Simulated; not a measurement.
KNbO3 (Pm-3m), PBEsol with spin-orbit coupling, rigid bands run with an electronic-structure code: N_v = 4.10e20 cm⁻³ at 300 K and a hole conductivity mass of 2.01 mₑ.

For 1e17 holes per cm³ at 300 K, place the Fermi level, estimate the Seebeck coefficient of a parabolic band with constant τ, and give mobility and conductivity for τ = 50 fs.

The level lies k_BT ln(N_v/p) = 0.215 eV above the valence-band maximum. S ≈ +(k_B/e)[ln(N_v/p) + 5/2] = 932 μV/K, against 950 μV/K from the full bands (mean over directions). μ = eτ/m = 43.8 cm²/(V·s) and σ = peμ = 0.701 S/cm. τ is assumed, not computed.

Band transport and this doping are assumed; polarons and phonon drag are left out.

KNbO3 (Pm-3m): a high-temperature phase held by its symmetry.
